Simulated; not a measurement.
Consider Bi2Se3 in the Bi2Te3 type structure (space group R-3m, No. 166; a = 4.144 Å, c = 28.448 Å (hexagonal axes)).

The other end (x = 1) is Bi$_{2}$Te$_{3}$ (space group R-3m, No. 166): 33.65 Å³/atom, gap 0.26 eV.

Calculations: PBE-D3(BJ), spin-orbit coupling left out.

Base values:

```
Property                            Result
-----------------------------  -----------
Gap character                  direct at Γ
Shortest interatomic distance      2.863 Å
```

It is then changed as follows: Te replaces 50.0 % of the Se, ordered in a cell of 10 atoms (starting symmetry Pm) and fully relaxed.

Tabulated Pauling electronegativity and covalent radius: Se 2.55, 1.20 Å; Te 2.10, 1.38 Å.

Starting cell:

```
CELL_PARAMETERS angstrom
     -2.13676     3.70097     0.00000
     -6.41027    -3.70097     0.00000
      2.13676     1.23366     9.77829
ATOMIC_POSITIONS crystal
  Bi 0.00000 0.40087 0.20262
  Bi 0.50000 0.90087 0.20262
  Bi 0.00000 0.59913 0.79738
  Bi 0.50000 0.09913 0.79738
  Te 0.00000 0.00000 0.00000
  Se 0.50000 0.50000 0.00000
  Se 0.00000 0.21052 0.63157
  Te 0.50000 0.71052 0.63157
  Te 0.00000 0.78948 0.36843
  Se 0.50000 0.28948 0.36843
```

**Question.** What happens to the gap character and shortest interatomic distance?

**Answer.** The gap character (in this cell's own zone, which can be folded) changes from direct at Γ to indirect, A → Γ; the shortest interatomic distance stays practically the same, at 2.860 Å (the difference of 0.003 Å is too small to tell from the relaxation's residual error).

Each cell is one ordered arrangement of few atoms, which overstates ordering effects compared with a random alloy. Spin-orbit coupling, missing from the scalar runs, can matter with Bi and Te. Stability against distortions was not tested. The zero or small gap of Bi4Te3Se3, Bi2Se3 and Bi2Te3 can change with the level of theory. Labels are those of the standard path for the cell's own space group.
